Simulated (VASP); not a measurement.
**Na2S: band gap against strain**

Na2S (antifluorite, Fm-3m, 22.875 Å³/atom and stress up to 0.05 GPa in the relaxed cell, cube axes along x, y and z) under an equal strain ε along x and y, with z held. PBEsol in VASP (plane waves, PAW), 480 eV, 8×8×8 Γ-centred mesh, Gaussian smearing 0.05 eV; ions are relaxed, or left where forces stay under 0.02 eV/Å, within the symmetry of each cell. Gaps are the smallest on the run's k-mesh, which can miss an edge that lies off it, without spin-orbit coupling; in all rows the valence edge lies at Γ and the conduction edge at Γ.

Here s stands for strain and Eg for gap.

```csv
strain (%),gap (eV)
0.00,2.427
0.50,2.389
1.00,2.352
1.50,2.315
3.00,?
```

Question: Fit Eg against s with a straight line, and predict the withheld value at s = 3.00.

Answer: Means: s 0.75000, Eg 2.3707. About the means, the sum of products is -0.093250 and the sum of squares of s is 1.2500; the slope is their ratio. Least squares gives Eg = 2.4267 - 0.07460·s. Residuals (row less fit): 0.0003, -0.0004, -0.0001, 0.0002; standard error 0.0004 (degrees of freedom: 2). Over these rows the gap moves by -7.46 ± 0.03 eV per unit strain. At the withheld row, Eg = 2.4267 - 0.07460 × 3.0 = 2.2029 eV. The calculation gives 2.207 eV, 0.0041 eV above the prediction (1.9 % of the range of Eg in the table). The row lies outside the fitted rows, so this is an extrapolation. The scatter of the fitted rows lies at the last printed digit.

A polynomial of degree 2 through the 6 other runs of the series gives 2.207 there, so most of the miss is curvature that the fit leaves out. Rows are the converged runs of the series near zero and its far end, less any whose ions stayed unrelaxed beside relaxed ones; series whose fitted rows scatter by over a few per cent of the range, as at a crossing or softening among them, aren't shown in this form. Most that stay on the fit to the last digits aren't either.
